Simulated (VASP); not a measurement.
# BP: transverse stress against strain

BP (zinc blende, F-43m, 11.552 Å³/atom and stress up to 0.01 GPa in the relaxed cell, cube axes along x, y and z) under an equal strain ε along x and y, with z held. PBEsol in VASP (plane waves, PAW), 600 eV, 12×12×12 Γ-centred mesh, Gaussian smearing 0.05 eV; ions are relaxed, or left where forces stay under 0.02 eV/Å, within the symmetry of each cell. Stress is positive for a compressed cell.

Here s stands for strain and y for stress zz.

```
strain (%)  stress zz (GPa)
----------  ---------------
-1.50                  2.61
-1.00                  1.70
-0.50                  0.83
0.00                   0.00
0.50                  -0.79
1.00                  -1.54
1.50                  -2.25
3.00                      ?
```

The 7 complete rows are fitted with a straight line, y against s. Means: s 0, y 0.080. About the means, the sum of products is -11.340 and the sum of squares of s is 7.0000; the slope is their ratio. Least squares gives y = 0.080 - 1.6200·s. Residuals (row less fit): 0.100, 0.000, -0.060, -0.080, -0.060, 0.000, 0.100; standard error 0.082 (degrees of freedom: 5). The slope gives the elastic constant 2C12 = 162 ± 3 GPa (± standard error of the fit, which holds the terms cut off).

### Question
What does the fit predict for y at s = 3.00, and how far is the calculated value from it?

### Answer
y = 0.080 - 1.6200 × 3.0 = -4.780 GPa. The calculation gives -4.17 GPa, 0.610 GPa above the prediction (9.0 % of the range of y in the table). The row lies outside the fitted rows, so this is an extrapolation. From the scatter of the fitted rows alone, a prediction at this place has a standard error of 0.128 GPa, so the miss is 4.8 times that.

A polynomial of degree 2 through the 12 other runs of the series gives -4.13 there, so most of the miss is curvature that the fit leaves out. Rows are the converged runs of the series near zero and its far end, less any whose ions stayed unrelaxed beside relaxed ones; series whose fitted rows scatter by over a few per cent of the range, as at a crossing or softening among them, aren't shown in this form. Most that stay on the fit to the last digits aren't either.
